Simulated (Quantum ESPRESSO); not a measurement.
Input and output of a zone-centre phonon calculation for MgTl (Pm-3m, 2 atoms in the cell) (Quantum ESPRESSO).

Computed with LDA (PW92), PseudoDojo standard norm-conserving (LDA) pseudopotentials (plane waves; Quantum ESPRESSO).

```
MgTl
1.0
    3.61961     0.00000     0.00000
    0.00000     3.61961     0.00000
    0.00000     0.00000     3.61961
Mg Tl
1 1
Direct
  0.00000   0.00000   0.00000
  0.50000   0.50000   0.50000
```

Reference input (self-consistent single point, DFT, LDA (PW92), plane waves, PseudoDojo standard norm-conserving (LDA) pseudopotentials): ecutwfc = 85 Ry; occupations = smearing; smearing = gauss; degauss = 0.0073499 Ry; potentials = {Mg: Mg.upf, Tl: Tl.upf}; K_POINTS = automatic 7 7 7 0 0 0; conv_thr = 1e-11 Ry. This run's input differs from it in these lines:

```diff
@@ -15,3 +15,3 @@
     smearing = 'gauss',
-    degauss = 0.0073499,
+    degauss = 0.036749,
 /
```

Step 2 (ph.x):

```fortran
phonons at the zone centre
&inputph
    prefix = 'pwscf',
    outdir = './out',
    tr2_ph = 1.0d-14,
    fildyn = 'dyn.G',
/
0.0 0.0 0.0
```

Step 3 (dynmat.x):

```fortran
&input
    fildyn = 'dyn.G',
    asr = 'crystal',
/
```

The program printed (abridged):

Output of step 1:

```
     Self-consistent Calculation

     iteration #  1     ecut=    85.00 Ry     beta= 0.70

     Threshold (ethr) on eigenvalues was too large:
     Diagonalizing with lowered threshold

     total energy              =    -239.92522195 Ry
     estimated scf accuracy    <       0.02193702 Ry

     iteration #  2     ecut=    85.00 Ry     beta= 0.70

     total energy              =    -239.92844210 Ry
     estimated scf accuracy    <       0.00115372 Ry

     iteration #  3     ecut=    85.00 Ry     beta= 0.70

     total energy              =    -239.92870325 Ry
     estimated scf accuracy    <       0.00013935 Ry

   [... 3 blocks of this kind left out ...]

     iteration #  7     ecut=    85.00 Ry     beta= 0.70

     total energy              =    -239.92873292 Ry
     estimated scf accuracy    <          9.7E-11 Ry

     iteration #  8     ecut=    85.00 Ry     beta= 0.70
     End of self-consistent calculation

     the Fermi energy is     9.3789 ev

!    total energy              =    -239.92873292 Ry
     estimated scf accuracy    <          1.4E-12 Ry
     smearing contrib. (-TS)   =      -0.00769341 Ry
     internal energy E=F+TS    =    -239.92103952 Ry

     convergence has been achieved in   8 iterations

     Forces acting on atoms (cartesian axes, Ry/au):

     atom    1 type  1   force =     0.00000000    0.00000000    0.00000000
     atom    2 type  2   force =     0.00000000    0.00000000    0.00000000

     Total force =     0.000000     Total SCF correction =     0.000000

          total   stress  (Ry/bohr**3)                   (kbar)     P=      -17.52
  -0.00011909   0.00000000   0.00000000          -17.52        0.00        0.00
   0.00000000  -0.00011909   0.00000000            0.00      -17.52        0.00
   0.00000000   0.00000000  -0.00011909            0.00        0.00      -17.52

   JOB DONE.
```

Output of step 2:

```
     Reading xml data from directory:

     ./out/pwscf.save/

     G-vector sticks info
     --------------------
     sticks:   dense  smooth     PW     G-vecs:    dense   smooth      PW
     Sum        1265    1265    365                33833    33833    5257

     Reading collected, re-writing distributed wavefunctions in ./out/

     Number and degeneracy of irreps per q-point
       N         xq(1)         xq(2)         xq(3)   N irreps
       1   0.000000000   0.000000000   0.000000000       2
        3   3

     Calculation of q =    0.0000000   0.0000000   0.0000000

     phonons at the zone centre

     bravais-lattice index     =            0
     lattice parameter (alat)  =       6.8401  a.u.
     unit-cell volume          =     320.0238 (a.u.)^3
   [... lines left out ...]
     Pseudo is Norm-conserving, Zval = 10.0
     Using radial grid of 1510 points,  4 beta functions with:

     ./Tl.upf
     Pseudo is Norm-conserving + core correction, Zval = 13.0
     Using radial grid of 1936 points,  6 beta functions with:

     Mode symmetry, O_h (m-3m)  point group:

     Atomic displacements:
     There are    2 irreducible representations

     Representation     1      3 modes -  To be done

     Representation     2      3 modes -  To be done

     Alpha used in Ewald sum =   2.8000
     Representation #   1 modes #   1   2   3

     Self-consistent Calculation

      iter #   1   av.it.:   7.5
      thresh= 1.000E-02 alpha_mix =  0.700 |ddv_scf|^2 =  1.831E-06

      iter #   2   av.it.:  13.3
      thresh= 1.353E-04 alpha_mix =  0.700 |ddv_scf|^2 =  1.050E-06

   [... 3 blocks of this kind left out ...]

      iter #   6   av.it.:  13.2
      thresh= 2.428E-08 alpha_mix =  0.700 |ddv_scf|^2 =  6.349E-16
     End of self-consistent calculation

     Convergence has been achieved

     Representation #   2 modes #   4   5   6

     Self-consistent Calculation

      iter #   1   av.it.:   7.6
      thresh= 1.000E-02 alpha_mix =  0.700 |ddv_scf|^2 =  1.559E-06

      iter #   2   av.it.:  13.3
      thresh= 1.249E-04 alpha_mix =  0.700 |ddv_scf|^2 =  1.383E-07

   [... 3 blocks of this kind left out ...]

      iter #   6   av.it.:  13.5
      thresh= 7.641E-08 alpha_mix =  0.700 |ddv_scf|^2 =  1.523E-15

     End of self-consistent calculation

     Convergence has been achieved

     Number of q in the star =    1
     List of q in the star:
          1   0.000000000   0.000000000   0.000000000

     Diagonalizing the dynamical matrix

     q = (    0.000000000   0.000000000   0.000000000 )

 **************************************************************************
   [... lines left out ...]
     freq (    3) =       0.123819 [THz] =       4.130143 [cm-1]
     freq (    4) =       4.226807 [THz] =     140.991117 [cm-1]
     freq (    5) =       4.226807 [THz] =     140.991117 [cm-1]
     freq (    6) =       4.226807 [THz] =     140.991117 [cm-1]
 **************************************************************************

     Mode symmetry, O_h (m-3m)  point group:

     freq (   1-   3) =          4.1  [cm-1]   --> T_1u G_15  G_4- I
     freq (   4-   6) =        141.0  [cm-1]   --> T_1u G_15  G_4- I
   JOB DONE.
```

Output of step 3:

```
     diagonalizing the dynamical matrix ...

 q =      0.00000000     0.00000000     0.00000000
 **************************************************************************
     freq (    1) =      -0.000000 [THz] =      -0.000001 [cm-1]
 (  0.468215   0.000000    -0.248091   0.000000     0.468215   0.000000   )
 (  0.468215   0.000000    -0.248091   0.000000     0.468215   0.000000   )
     freq (    2) =      -0.000000 [THz] =      -0.000001 [cm-1]
 ( -0.500000   0.000000     0.000000   0.000000     0.500000   0.000000   )
 ( -0.500000   0.000000    -0.000000   0.000000     0.500000   0.000000   )
     freq (    3) =       0.000000 [THz] =       0.000000 [cm-1]
 (  0.175427  -0.000000     0.662156  -0.000000     0.175427  -0.000000   )
 (  0.175427  -0.000000     0.662156  -0.000000     0.175427  -0.000000   )
     freq (    4) =       4.200279 [THz] =     140.106225 [cm-1]
 (  0.993003   0.000000     0.000000   0.000000     0.000000   0.000000   )
 ( -0.118089   0.000000     0.000000   0.000000     0.000000   0.000000   )
     freq (    5) =       4.200279 [THz] =     140.106225 [cm-1]
 ( -0.000000   0.000000    -0.993003   0.000000     0.000000   0.000000   )
 ( -0.000000   0.000000
     Polarizability (A^3 units)
     multiply by 1.000000 for Clausius-Mossotti correction
         0.000000    0.000000    0.000000
         0.000000    0.000000    0.000000
         0.000000    0.000000    0.000000

     IR activities are in (D/A)^2/amu units

# mode   [cm-1]    [THz]      IR
    1     -0.00   -0.0000    0.0000
    2     -0.00   -0.0000    0.0000
    3      0.00    0.0000    0.0000
    4    140.11    4.2003    0.0000
    5    140.11    4.2003    0.0000
    6    140.11    4.2003    0.0000

   JOB DONE.
```

The run converged in 8 iterations. 

Summary of the result:
| Property | Value |
|---|---|
| Free energy E − TS | -3264.3967 eV |
| Fermi level (on the code's own zero) | 9.38 eV |
| Pressure | -1.75 GPa |
| Zone-centre frequencies (cm⁻¹; negative means imaginary) | 0, 0, 0, 140, 140, 140 |

The starting cell comes from a database of computed structures (which also holds hypothetical and non-ambient phases and stackings), without a prior relaxation at this level. Its lattice was rescaled by up to half a per cent.
